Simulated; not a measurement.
Defect migration in Zn(GaSe2)2 (I-4): Se vacancy, charge state +2. All values below come from PBE, PAW (plane waves to 420 eV).

Cell of 56 host sites held at the relaxed PBE lattice; the Γ point alone; Fermi-Dirac width 0.01 eV, spin-restricted; finite-size errors left in. Energies are static. The charge state is imposed; whether it is stable for some Fermi level was not computed. Forms of the defect that were not tried may lie lower.

Image 7 of the converged band (a nearby Se atom hops onto the vacant site (strongly reconstructed ends)), 0.26 eV above the start, with the true forces in eV/Å:

```xyz
55
Lattice="11.258 0.000 0.000 0.000 11.258 0.000 0.000 0.000 11.067" Properties=species:S:1:pos:R:3:forces:R:3 pbc="T T T"
Zn     2.745     2.816    -0.003   -0.0228   -0.0096    0.0226
Zn     2.774     8.415     0.029    0.0173    0.0415    0.0220
Zn     8.436     2.787     0.054    0.0193    0.0024   -0.0024
Zn     8.427     8.479    -0.082    0.0090    0.0018    0.0113
Ga     2.844     0.007     2.721    0.2818    0.2886    0.3120
Ga     2.813     5.549     2.766    0.0021    0.0217   -0.0015
Ga     8.360    -0.034     2.695    0.0181    0.0107   -0.0094
Ga     8.493     5.736     2.703   -0.0167   -0.0185   -0.0074
Ga    -0.045    -0.016    -0.032    0.0538    0.0165    0.0508
Ga    -0.006     5.648    -0.002    0.0167    0.0077    0.0069
Ga     5.643     0.010    -0.042   -0.0023   -0.0364    0.0342
Ga     5.632     5.660     0.080   -0.0082    0.0324    0.0068
Se     4.262     7.068     4.039   -0.0102    0.0045    0.0287
Se     9.936     1.369     3.992    0.0222   -0.0117    0.0126
Se     9.964     7.132     4.060   -0.0286   -0.0076    0.0067
Se     4.305     4.122     1.453   -0.0003    0.0289   -0.0024
Se     4.320     9.830     1.427   -0.0270    0.0321    0.0223
Se     9.920     4.206     1.458    0.0000    0.0021    0.0098
Se     9.887     9.806     1.437    0.0141    0.0014    0.0090
Se     1.436     4.039     4.119   -0.0416    0.0410   -0.0175
Se     1.424     9.804     4.076    0.0354    0.0112   -0.0428
Se     7.039     4.194     4.007   -0.0014   -0.0380    0.0253
Se     7.028     9.662     4.043    0.0137    0.0181    0.0045
Se     1.305     1.442     1.457    0.0539   -0.0068    0.0453
Se     1.332     7.034     1.503   -0.0022    0.0073   -0.0010
Se     6.885     1.467     1.477    0.0233   -0.0016   -0.0106
Se     6.959     7.151     1.458    0.0025    0.0118    0.0197
Zn     0.068    -0.015     5.583    0.0297   -0.0596   -0.0106
Zn     0.051     5.600     5.489    0.0026    0.0425    0.0292
Zn     5.364    -0.438     5.351   -0.0376   -0.0347   -0.0684
Zn     5.691     5.693     5.540    0.0226    0.0072   -0.0180
Ga    -0.016     2.790     8.319    0.0092    0.0087    0.0131
Ga    -0.021     8.445     8.289    0.0067    0.0024    0.0178
Ga     5.242     3.208     8.696    0.0064   -0.0045    0.0804
Ga     5.656     8.393     8.325    0.0025    0.0024    0.0116
Ga     2.892     2.806     5.667   -0.1118   -0.0333   -0.0768
Ga     2.786     8.340     5.510   -0.0311    0.0460   -0.0038
Ga     8.856     3.126     5.121    0.0450    0.0041   -0.0022
Ga     8.512     8.415     5.551    0.0029    0.0006    0.0162
Se     1.410     4.301     9.593    0.0126    0.0089   -0.0052
Se     1.426     9.901     9.619    0.0059    0.0017   -0.0015
Se     7.094     4.321     9.642    0.0075    0.0286    0.0296
Se     7.077     9.991     9.514    0.0067    0.0016    0.0136
Se     1.497     1.363     7.058    0.0001   -0.0133    0.0109
Se     1.449     6.961     6.999    0.0189    0.0013    0.0173
Se     4.501     1.550     4.329   -0.5243   -0.3134   -0.5987
Se     7.171     6.983     7.019   -0.0028   -0.0006    0.0097
Se     4.135     1.306     9.536    0.0049   -0.0065    0.0255
Se     4.207     6.958     9.665   -0.0109   -0.0040   -0.0180
Se     9.748     1.335     9.587    0.0279   -0.0131    0.0236
Se     9.803     6.948     9.585   -0.0037   -0.0024    0.0079
Se     4.079     4.461     7.049    0.0778   -0.1564   -0.0953
Se     4.070     9.763     7.055    0.0125    0.0341    0.0187
Se     9.743     4.261     6.992    0.0007   -0.0037    0.0129
Se     9.771     9.922     6.994   -0.0024    0.0040    0.0051
```
